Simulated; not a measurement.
N vacancy + 1 H in metastable zinc-blende GaN

The numbers are results of PBE, PAW (plane waves to 420 eV), not measurements. A 2×2×2 supercell of 64 sites was used; the energies come from a 2×2×2 shifted sampling of its zone. Sites at the start: the N site; 1 H on the vacancy's neighbours. Finite-size correction: monopole term and site-potential alignment. Dielectric constants: PBE linear response of the host. Host gap at this level: 1.54 eV. Finite-size and sampling errors can reach tenths of an eV here. Levels are measured in PBE's own, too narrow, gap. Spin–orbit coupling is left out. Each state is the lowest found from its start.

Formation energies E_f are given with the Fermi level at the valence-band maximum. Chemical conditions: Ga-rich (Δμ(N) = -0.87 eV, Δμ(H) = -0.045 eV, bounded by NH3 molecule; only phases computed here count, gases as isolated molecules at 0 K); N-rich (Δμ(N) = 0.00 eV, Δμ(H) = -0.34 eV, bounded by NH3 molecule; only phases computed here count, gases as isolated molecules at 0 K). Reference phases: H: H2 molecule in a box, N: N2 molecule in a box.

| charge | moment (μB) | largest move of a Ga or N atom off its lattice site (Å) | image correction with alignment (eV) | E_f, Ga-rich (eV) | E_f, N-rich (eV) |
|---|---|---|---|---|---|
| +2 | not spin-polarised | 0.21 | 0.48 | -0.18 | 0.98 |
| +1* | 1.0 | 0.14 | – | – | – |
| 0† | not spin-polarised | 0.25 | 0.00 | 2.80 | 3.96 |
| −1* | quenched | 0.26 | – | – | – |

* At this level the carrier isn't localised at the defect: at charge +1 electrons occupy the conduction band; at charge −1 electrons occupy the conduction band. Such a state is shallow or no state of the defect, and this cell gives it no level.

† Not settled in this cell, so no level is given: charge 0: carriers not clearly localised.

The H atom sits at the empty N site at charges +2 and +1, and about 1.1 Å from it at charges 0 and −1.

Starting moments that weren't kept: charge −1 began with 1 μB and ended with 0.0.
